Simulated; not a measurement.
Take SnSe₂ in the CdI2 type structure (space group P-3m1, No. 164; a = 3.840 Å, c = 6.006 Å; layered, stacked along the Cartesian z axis) as the base. Axes: x lies along a and z along c of the hexagonal cell.

Method: Kohn–Sham DFT with the PBE-D3(BJ) functional, run with PAW and 420 eV plane waves, no spin-orbit coupling.

Base values:

The pressure comes out as 0.00 GPa.

Now apply this change: the symmetric strain tensor [0.0252 -0.0122 -0.0027; -0.0122 0.0010 -0.0116; -0.0027 -0.0116 -0.0272]; the atoms relax in the strained cell.

**Question.** What happens to the largest internal atomic displacement, energy relative to the base and pressure?

**Answer.** The largest internal atomic displacement comes out as 0.038 Å; the energy goes up by 7.0 meV/atom; the pressure (mean of the normal stresses, compression positive) goes from zero to -0.55 GPa.

No phonon test of stability was made.
